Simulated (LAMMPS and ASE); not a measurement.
Interatomic potentials scored against PBE on 5 thermal frames of Ta (bcc), 54 atoms, from DFT MD at 300 K and 4 GPa (started from the crystal; by its diffusion the run was solid).

Reference: DFT, PBE, plane waves, the unnamed code's default PAW set, run with the unnamed code at one k-point, whose own sampling error enters the misses (most for metals); rms force 0.55 eV/Å, static pressure 3.8 GPa, which carries the basis error of a finite cutoff. Potentials ran in LAMMPS and ASE. The MPtrj networks were trained on PBE and PBE+U, and their training set holds relaxations of crystals, many of these compositions among them. Potentials trained on another functional, or fitted to measurement, also carry the gap between that and the reference.

- fitted Lennard-Jones: Lennard-Jones 12-6 pair potential, with sigma and epsilon fitted to these very forces
- SevenNet-0: SevenNet-0, trained on MPtrj
- MEAM library.meam-Ta: classical MD, LAMMPS pair style meam, file library.meam (library.meam-Ta)
- CHGNet 0.3.0: CHGNet 0.3.0, trained on MPtrj (PBE and PBE+U)
- EAM-type CuTa.eam.alloy: classical MD, LAMMPS pair style eam/alloy, file CuTa.eam.alloy
- Ta_param.pod: classical MD, LAMMPS pair style pod, file Ta_param.pod
- SevenNet-l3i5: SevenNet-l3i5, trained on MPtrj
- CHGNet r2SCAN: CHGNet transfer-learned on r2SCAN data
- SNAP Ta06A.snap: classical MD, LAMMPS pair style snap, file Ta06A.snap

**Question.** Which of these can stand in for the reference forces here, and which do worse than predicting no force at all?

**Answer.** Best of all: SNAP Ta06A.snap, 18 % of the rms force. Best of those that run as cheap classical or fitted potentials: SNAP Ta06A.snap, 18 %. Within 20 %: SNAP Ta06A.snap. Worse than zero force: none. All, as per cent of the rms force: SNAP Ta06A.snap 18, SevenNet-l3i5 25, EAM-type CuTa.eam.alloy 27, Ta_param.pod 32, fitted Lennard-Jones 34, SevenNet-0 47, CHGNet 0.3.0 48, MEAM library.meam-Ta 57, CHGNet r2SCAN 71.

Caution: the potential MEAM library.meam-Ta is a first-neighbour MEAM set with a 4 Å cutoff, used here without a parameter file and away from the static properties it was fitted to.
